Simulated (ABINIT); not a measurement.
# Input and output of a self-consistent single point for HfC (P1, 2 atoms in the cell) (ABINIT)

Computed with PBE, norm-conserving pseudopotentials (PseudoDojo nc-sr-05 PBE standard) (plane waves; ABINIT).

This input was run:

```
# HfC, PseudoDojo nc-sr-05 PBE standard
pp_dirpath "./"
pseudos "Hf.upf, C.upf"
acell 3.2769308139 3.2769308139 3.2769308139 Angstrom
rprim
         0.0000000000    0.7071067812    0.7071067812
         0.7071067812    0.0000000000    0.7071067812
         0.7071067812    0.7071067812    0.0000000000
natom 2
ntypat 2
znucl 72 6
typat 1 2
xcart
         0.0126423158    2.3242281313    2.3208126669
         2.3044976842    2.3100518687    2.3134673331
      Angstrom
ecut 1116 eV
ixc 11
occopt 7
tsmear 0.00367493
nband 13
kptopt 1
ngkpt 10 10 10
nshiftk 1
shiftk 0 0 0
nstep 60
toldfe 1.0e-09
prtwf 0
prtden 0
enunit 2
```

Output, abridged:

```
 Symmetries : space group P1 (#  1); Bravais aP (primitive triclinic)

 -outvars: echo values of preprocessed input variables --------
            acell      6.1925017947E+00  6.1925017947E+00  6.1925017947E+00 Bohr
             ecut      4.10122471E+01 Hartree
           enunit           2
              ixc          11
         kptrlatt       10    0    0      0   10    0      0    0   10
          kptrlen      6.19250179E+01
            natom           2
            nband          13
            ngfft          36      36      36
             nkpt         504
            nstep          60
             nsym           1
           ntypat           2
           occopt           7
            rprim      0.0000000000E+00  7.0710678120E-01  7.0710678120E-01
                       7.0710678120E-01  0.0000000000E+00  7.0710678120E-01
                       7.0710678120E-01  7.0710678120E-01  0.0000000000E+00
          spgroup           1
           toldfe      1.00000000E-09 Hartree
           tsmear      3.67493000E-03 Hartree
            typat      1  2
             xred      9.9959400000E-01  1.9909999827E-03  3.4650000000E-03
                       5.0040599998E-01  4.9800900001E-01  4.9653499999E-01
            znucl       72.00000    6.00000

== DATASET  1 ==================================================================

 Exchange-correlation functional for the present dataset will be:
  GGA: Perdew-Burke-Ernzerhof functional - ixc=11
 Citation for XC functional:
  J.P.Perdew, K.Burke, M.Ernzerhof, PRL 77, 3865 (1996)

 Real(R)+Recip(G) space primitive vectors, cartesian coordinates (Bohr,Bohr^-1):
 R(1)=  0.0000000  4.3787600  4.3787600  G(1)= -0.1141876  0.1141876  0.1141876
 R(2)=  4.3787600  0.0000000  4.3787600  G(2)=  0.1141876 -0.1141876  0.1141876
 R(3)=  4.3787600  4.3787600  0.0000000  G(3)=  0.1141876  0.1141876 -0.1141876
 Unit cell volume ucvol=  1.6791265E+02 bohr^3
 Angles (23,13,12)=  6.00000000E+01  6.00000000E+01  6.00000000E+01 degrees

 getcut: wavevector=  0.0000  0.0000  0.0000  ngfft=  36  36  36
         ecut(hartree)=     41.012   => boxcut(ratio)=   2.01658

12 -101130 3 -1 1656                          pspcod,pspxc,lmax,lloc,mmax
     nproj     2     2     2     2

12 -101130 1 -1 1248                          pspcod,pspxc,lmax,lloc,mmax
     nproj     2     2     0     0

   4.20124348E+02                                ecore*ucvol(ha*bohr**3)

_setup2: Arith. and geom. avg. npw (full set) are    2106.067    2106.048

--- !BeginCycle
solver: {iscf: 7, nstep: 60, nline: 4, wfoptalg: 0, }
tolerances: {toldfe: 1.00E-09, }
...

     iter   Etot(hartree)      deltaE(h)  residm     vres2
 ETOT  1  -62.320393000580    -6.232E+01 2.017E-01 8.520E+02
 ETOT  2  -62.292090125296     2.830E-02 1.130E-01 1.102E+03
 ETOT  3  -62.504929548511    -2.128E-01 2.079E-02 5.855E-01
 ETOT  4  -62.505152154172    -2.226E-04 2.010E-02 1.163E-01
 ETOT  5  -62.505162264787    -1.011E-05 1.889E-03 6.711E-02
 ETOT  6  -62.505176474942    -1.421E-05 4.150E-03 5.063E-03
 ETOT  7  -62.505177578971    -1.104E-06 9.037E-04 8.758E-05
 ETOT  8  -62.505177597534    -1.856E-08 9.954E-04 1.483E-06
 ETOT  9  -62.505177597871    -3.370E-10 3.183E-04 7.166E-09
 ETOT 10  -62.505177597873    -1.236E-12 3.277E-04 2.901E-10

 At SCF step   10, etot is converged :
  for the second time, diff in etot=  1.236E-12 < toldfe=  1.000E-09

 Cartesian components of stress tensor (hartree/bohr^3)
  sigma(1 1)= -1.04687055E-04  sigma(3 2)=  6.43679771E-07
  sigma(2 2)= -1.00253878E-04  sigma(3 1)=  1.15312319E-06
  sigma(3 3)= -9.88238303E-05  sigma(2 1)=  2.22105671E-06

 ----iterations are completed or convergence reached----

 reduced coordinates (array xred) for    2 atoms
       0.999594000003      0.001990999983      0.003465000000
       0.500405999976      0.498009000010      0.496534999993
 cartesian forces (eV/Angstrom) at end:
    1     -0.19851898016754    -0.11191157743144    -0.05808743010871
    2      0.19851898016754     0.11191157743144     0.05808743010871
 frms,max,avg= 1.3577940E-01 1.9851898E-01   7.557E-08  1.141E-08  7.663E-08 e/A
 length scales=  6.192501794685  6.192501794685  6.192501794685 bohr
              =  3.276930813900  3.276930813900  3.276930813900 angstroms
 Fermi (or HOMO) energy (hartree) =   0.41860   Average Vxc (hartree)=  -0.46925
 Eigenvalues (hartree) for nkpt= 504  k points:
 kpt#   1, nband= 13, wtk=  0.00100, kpt=  0.0000  0.0000  0.0000 (reduced coord)
  -1.82687   -0.66701   -0.66700   -0.66699   -0.03756    0.45104    0.45189    0.45346
   0.46851    0.47071    0.47178    0.54313    0.54380
      occupation numbers for kpt#   1
   2.00000    2.00000    2.00000    2.00000    2.00000    0.00000    0.00000    0.00000
   0.00000    0.00000    0.00000    0.00000    0.00000
 prteigrs : prtvol=0 or 1, do not print more k-points.

 Fermi (or HOMO) energy (eV) =  11.39059   Average Vxc (eV)= -12.76886
 Eigenvalues (   eV  ) for nkpt= 504  k points:
 kpt#   1, nband= 13, wtk=  0.00100, kpt=  0.0000  0.0000  0.0000 (reduced coord)
 -49.71178  -18.15018  -18.14988  -18.14977   -1.02210   12.27347   12.29646   12.33923
  12.74873   12.80857   12.83766   14.77937   14.79760
 prteigrs : prtvol=0 or 1, do not print more k-points.

--- !EnergyTerms
comment             : Components of total free energy in Hartree
kinetic             :  1.85544404241767E+01
hartree             :  6.52393111220317E+00
xc                  : -1.64455749863234E+01
Ewald energy        : -4.78536618327952E+01
psp_core            :  2.50204102508394E+00
local_psp           : -2.83237216501130E+01
non_local_psp       :  2.53743116516644E+00
internal            : -6.25051147426012E+01
'-kT*entropy'       : -6.28552714207854E-05
total_energy        : -6.25051775978727E+01
total_energy_eV     : -1.70085238085319E+03
band_energy         : -5.71621904144564E+00
...

-Cartesian components of stress tensor (GPa)         [Pressure=  2.9790E+00 GPa]
- sigma(1 1)= -3.07999898E+00  sigma(3 2)=  1.89377095E-02
- sigma(2 2)= -2.94957043E+00  sigma(3 1)=  3.39260497E-02
- sigma(3 3)= -2.90749698E+00  sigma(2 1)=  6.53457335E-02

 Calculation completed.
```

The run converged in 10 iterations.

The starting cell comes from a database of computed structures (which also holds hypothetical and non-ambient phases and stackings), without a prior relaxation at this level. Its atoms were displaced at random from the sites of space group no. 225.

Cost on one core of a shared machine: roughly 5 min.
